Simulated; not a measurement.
**(W,Ta): TaW3**

A 16-atom cell of (W,Ta) started in the body-centred cubic structure, site fractions W 0.750, Ta 0.250, short-range order 0.00 among the nearest mixed sites of the first mixed sublattice (0 is random, a negative value favours unlike neighbours), space group P1 at the end.

Method: PBE (plane waves to 420 eV, PAW). Spin–orbit coupling is left out; the runs are not spin-polarised; with elements this heavy it can move edges by tenths of an eV. Its k-point mesh 5×6×5, Fermi–Dirac width 0.05 eV.

- volume per atom: 16.55 Å³
- W–W bonds (within 1.22 times the sum of covalent radii): 2.957 Å on average, from 2.733 to 3.242 (62)
- Ta–W bonds (within 1.22 times the sum of covalent radii): 2.980 Å on average, from 2.744 to 3.275 (44)
- Ta–Ta bonds (within 1.22 times the sum of covalent radii): 2.946 Å on average, from 2.803 to 3.217 (6)
- these distances take in both the first and the second neighbour shell of the body-centred cubic structure, in shares that differ from pair to pair, so their averages don't rank the nearest-neighbour bond lengths
- structure after relaxation: still body-centred cubic, with the atoms slightly displaced from the ideal sites

```yaml
crystal:
  lattice:
    - [1.60112, -4.82274, -4.81801]
    - [4.81796, 1.61270, 4.81776]
    - [-4.81696, -4.82024, 1.59897]
  atoms:
    - { symbol: W, position: [0.87613, 0.25330, 0.87627] }
    - { symbol: W, position: [0.93604, 0.12184, 0.43587] }
    - { symbol: W, position: [0.43864, 0.12705, 0.93884] }
    - { symbol: Ta, position: [0.49991, 0.99936, 0.49989] }
    - { symbol: W, position: [0.74989, 0.50107, 0.75257] }
    - { symbol: W, position: [0.81466, 0.37493, 0.31182] }
    - { symbol: W, position: [0.31287, 0.37441, 0.81584] }
    - { symbol: Ta, position: [0.37255, 0.24904, 0.37237] }
    - { symbol: Ta, position: [0.63041, 0.75226, 0.62744] }
    - { symbol: W, position: [0.68817, 0.62456, 0.18534] }
    - { symbol: W, position: [0.00004, 0.99953, 0.00019] }
    - { symbol: Ta, position: [0.18505, 0.62441, 0.68801] }
    - { symbol: W, position: [0.24799, 0.49768, 0.24555] }
    - { symbol: W, position: [0.56250, 0.87604, 0.06255] }
    - { symbol: W, position: [0.06169, 0.87683, 0.56169] }
    - { symbol: W, position: [0.12346, 0.74768, 0.12575] }
```
